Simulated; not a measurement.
**SiC under a change: Pb on a Si site, symmetric start**

Base system: a 24-atom supercell of SiC in the wurtzite structure (space group P6_3mc, No. 186; a = 3.0760 Å, c = 5.0478 Å) at its relaxed geometry.

The change: a neutral Pb on a Si site, symmetric start, atoms relaxed at fixed cell.

All numbers come from plane-wave PAW DFT at the PBEsol level (unnamed code 420 eV), no SOC, earlier PAW set. k-mesh 4×4×5 (Γ-centred); smearing 0.01 eV (Fermi–Dirac).

```json
{
  "pressure": "11.4 GPa (base 0.0 GPa)",
  "gap_of_the_supercell": "2.20 eV (base 2.12 eV)",
  "largest_displacement_of_a_host_atom_from_its_site_in_the_perfect_cell": "0.27 Å",
  "mean_distance_from_the_defect_site_to_its_nearest_host_atoms": "2.12 Å (base 1.89 Å)"
}
```

Cost of the whole job for the changed cell (relaxation, final SCF and bands): very roughly 15 core-minutes.

In so small a cell the defect repeats every few ångströms: this is an ordered compound, not a dilute defect. Pb started exactly on the Si site, but the supercell with Pb has no symmetry (P1), so none held the atoms in place. With Pb present, leaving out spin-orbit coupling can change the band edges. The defect cell was run spin-polarised from a small moment on Pb, which died away: it ends non-magnetic, with 0.0 μB, as expected for Pb replacing Si, which has as many valence electrons.
